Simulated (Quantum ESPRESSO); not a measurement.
Output of a Quantum ESPRESSO run (abridged):

```
     Message from routine setup:
     using ibrav=0 with symmetry is DISCOURAGED, use correct ibrav instead
     G-vector sticks info
     --------------------
     sticks:   dense  smooth     PW     G-vecs:    dense   smooth      PW
     Sum        2263    1813    511                68955    49565    7419

     bravais-lattice index     =            0
     lattice parameter (alat)  =      12.8312  a.u.
     unit-cell volume          =    1446.9241 (a.u.)^3
     number of atoms/cell      =            8
     number of atomic types    =            2
     number of electrons       =        80.00
     number of Kohn-Sham states=           48
     kinetic-energy cutoff     =      40.0000  Ry
     charge density cutoff     =     200.0000  Ry
     scf convergence threshold =      1.0E-11
     mixing beta               =       0.7000
     number of iterations used =            8  plain     mixing
     Exchange-correlation= SLA  PW   PSX  PSC
                           (   1   4  10   8   0   0   0)

     crystal axes: (cart. coord. in units of alat)
               a(1) = (   1.000000   0.000000   0.000000 )
               a(2) = (  -0.500000   0.866025   0.000000 )
               a(3) = (   0.000000   0.000000   0.790881 )

     reciprocal axes: (cart. coord. in units 2 pi/alat)
               b(1) = (  1.000000  0.577350 -0.000000 )
               b(2) = (  0.000000  1.154701  0.000000 )
               b(3) = (  0.000000 -0.000000  1.264413 )

     ./ca_pbesol_v1.uspp.F.UPF
     Pseudo is Ultrasoft + core correction, Zval = 10.0
     Using radial grid of  845 points,  6 beta functions with:
     Q(r) pseudized with  8 coefficients,  rinner =    1.500   1.500   1.500
                                                       1.500   1.500

     ./mg_pbesol_v1.4.uspp.F.UPF
     Pseudo is Ultrasoft, Zval = 10.0
     Using radial grid of  821 points,  7 beta functions with:
     Q(r) pseudized with  8 coefficients,  rinner =    1.200   1.200   1.200
                                                       1.200   1.200

     atomic species   valence    mass     pseudopotential
     Ca               10.00    40.07800     Ca( 1.00)
     Mg               10.00    24.30500     Mg( 1.00)

     12 Sym. Ops. (no inversion) found

   Cartesian axes

     site n.     atom                  positions (alat units)
         1        Ca     tau(   1) = (   0.0000000   0.0000000   0.3954403  )
         2        Mg     tau(   2) = (  -0.2465275   0.4350176   0.3954403  )
         3        Mg     tau(   3) = (   0.0000000   0.8620157   0.3954403  )
         4        Mg     tau(   4) = (   0.2465275   0.4350176   0.3954403  )
         5        Mg     tau(   5) = (   0.0000000   0.2947950   0.0000000  )
         6        Mg     tau(   6) = (  -0.2447000   0.7186279   0.0000000  )
         7        Mg     tau(   7) = (   0.2447000   0.7186279   0.0000000  )
         8        Mg     tau(   8) = (   0.5000000   0.2886751   0.0000000  )

     number of k points=    12  Fermi-Dirac smearing, width (Ry)=  0.0073
                       cart. coord. in units 2pi/alat
        k(    1) = (   0.0000000   0.0000000   0.0000000), wk =   0.0250000
        k(    2) = (   0.0000000   0.0000000   0.2528827), wk =   0.0500000
        k(    3) = (   0.0000000   0.0000000   0.5057654), wk =   0.0500000
   [... 9 lines left out ...]

     Dense  grid:    68955 G-vectors     FFT dimensions: (  60,  60,  45)

     Smooth grid:    49565 G-vectors     FFT dimensions: (  54,  54,  45)

     Initial potential from superposition of free atoms

     starting charge      77.8932, renormalised to      80.0000

     Self-consistent Calculation

     iteration #  1     ecut=    40.00 Ry     beta= 0.70
     Davidson diagonalization with overlap
     ethr =  1.00E-02,  avg # of iterations =  6.3

     total energy              =    -950.45917676 Ry
     estimated scf accuracy    <       0.87070294 Ry

     iteration #  2     ecut=    40.00 Ry     beta= 0.70
     Davidson diagonalization with overlap
     ethr =  1.09E-03,  avg # of iterations =  2.0

     total energy              =    -950.64648388 Ry
     estimated scf accuracy    <       0.05515874 Ry

     iteration #  3     ecut=    40.00 Ry     beta= 0.70
     Davidson diagonalization with overlap
     ethr =  6.89E-05,  avg # of iterations =  5.6

     total energy              =    -950.64933556 Ry
     estimated scf accuracy    <       0.04065765 Ry

   [... 7 blocks of this kind left out ...]

     iteration # 11     ecut=    40.00 Ry     beta= 0.70
     Davidson diagonalization with overlap
     ethr =  4.20E-13,  avg # of iterations =  3.2

     total energy              =    -950.65969861 Ry
     estimated scf accuracy    <          1.0E-11 Ry

     iteration # 12     ecut=    40.00 Ry     beta= 0.70
     Davidson diagonalization with overlap
     ethr =  1.00E-13,  avg # of iterations =  2.8

     End of self-consistent calculation

          k = 0.0000 0.0000 0.0000 (  6147 PWs)   bands (ev):

   -71.2496 -71.0009 -71.0003 -71.0003 -70.9693 -70.9688 -70.9688 -38.2047
   -38.2047 -38.2044 -37.9660 -37.9617 -37.9604 -37.9604 -37.9597 -37.9597
   -37.9548 -37.9545 -37.9545 -37.9355 -37.9300 -37.9300 -37.9245 -37.9245
   -37.9245 -37.9243 -37.9243 -37.9240 -36.4358 -17.5587 -17.5435 -17.5435
    -1.3726   2.5449   2.5449   2.7694   2.9989   3.1323   3.1323   3.6410
     4.1351   6.1424   6.1424   7.0337   7.0337   7.3529   7.3529   7.5651

          k = 0.0000 0.0000 0.2529 (  6201 PWs)   bands (ev):

   -71.2496 -71.0009 -71.0003 -71.0003 -70.9693 -70.9688 -70.9688 -38.2047
   -38.2047 -38.2044 -37.9661 -37.9614 -37.9606 -37.9606 -37.9597 -37.9597
   -37.9547 -37.9545 -37.9545 -37.9354 -37.9299 -37.9299 -37.9249 -37.9245
   -37.9245 -37.9242 -37.9242 -37.9241 -36.4357 -17.5597 -17.5434 -17.5434
    -1.1596   1.9005   2.7443   2.7443   2.9673   3.2834   3.2834   3.5213
     5.4699   5.4699   5.7266   5.7266   5.8015   5.9866   7.2487   8.2892

   [... 10 blocks of this kind left out ...]

     the Fermi energy is     4.7487 ev

!    total energy              =    -950.65969861 Ry
     estimated scf accuracy    <          7.8E-13 Ry
     smearing contrib. (-TS)   =      -0.00860515 Ry
     internal energy E=F+TS    =    -950.65109347 Ry

     The total energy is F=E-TS. E is the sum of the following terms:
     one-electron contribution =    -793.85934701 Ry
     hartree contribution      =     379.16776012 Ry
     xc contribution           =    -127.60814773 Ry
     ewald contribution        =    -408.35135885 Ry

     convergence has been achieved in  12 iterations

     Forces acting on atoms (cartesian axes, Ry/au):

     atom    1 type  1   force =     0.00000000    0.00000000    0.00000000
     atom    2 type  2   force =     0.00089334    0.00051577    0.00000000
     atom    3 type  2   force =     0.00000000   -0.00103154   -0.00000000
     atom    4 type  2   force =    -0.00089334    0.00051577   -0.00000000
     atom    5 type  2   force =     0.00000000    0.00382257   -0.00000000
     atom    6 type  2   force =     0.00331044   -0.00191128   -0.00000000
     atom    7 type  2   force =    -0.00331044   -0.00191128    0.00000000
     atom    8 type  2   force =     0.00000000   -0.00000000    0.00000000

     Total force =     0.006858     Total SCF correction =     0.000001

          total   stress  (Ry/bohr**3)                   (kbar)     P=      -24.34
  -0.00016492  -0.00000000   0.00000000          -24.26       -0.00        0.00
  -0.00000000  -0.00016492  -0.00000000           -0.00      -24.26       -0.00
   0.00000000   0.00000000  -0.00016658            0.00        0.00      -24.50

   JOB DONE.
```

Q: Write an input that gives this output.

A: Other spellings and defaults could give the same log, and not every line can be read from it. The input that was run (DFT, PBEsol, plane waves, GBRV 1.5 ultrasoft (PBESOL) pseudopotentials):

```fortran
&control
  calculation = 'scf',
  outdir = './tmp',
  pseudo_dir = './',
  tprnfor = .true.,
  tstress = .true.,
/
&system
  ibrav = 0,
  nat = 8,
  ntyp = 2,
  ecutwfc = 40,
  ecutrho = 200,
  occupations = 'smearing',
  smearing = 'fd',
  degauss = 0.0073499,
/
&electrons
  conv_thr = 1.0e-11,
/
ATOMIC_SPECIES
Ca    40.0780  ca_pbesol_v1.uspp.F.UPF
Mg    24.3050  mg_pbesol_v1.4.uspp.F.UPF
CELL_PARAMETERS bohr
  12.8312237088     0.0000000000     0.0000000000
  -6.4156118544    11.1121656934     0.0000000000
   0.0000000000     0.0000000000    10.1479653495
ATOMIC_POSITIONS angstrom
Ca    0.0000000000    0.0000000000    2.6850360000
Mg   -1.6739195493    2.9537653301    2.6850360000
Mg    0.0000000000    5.8530790373    2.6850360000
Mg    1.6739195493    2.9537653301    2.6850360000
Mg    0.0000000000    2.0016557705    0.0000000000
Mg   -1.6615108404    4.8794769635    0.0000000000
Mg    1.6615108404    4.8794769635    0.0000000000
Mg    3.3949955873    1.9601016162    0.0000000000
K_POINTS automatic
4 4 5  0 0 0
```

The starting cell comes from a database of computed structures (which also holds hypothetical and non-ambient phases and stackings), without a prior relaxation at this level. Its lattice was rescaled by a random factor within 2.5 % of one.
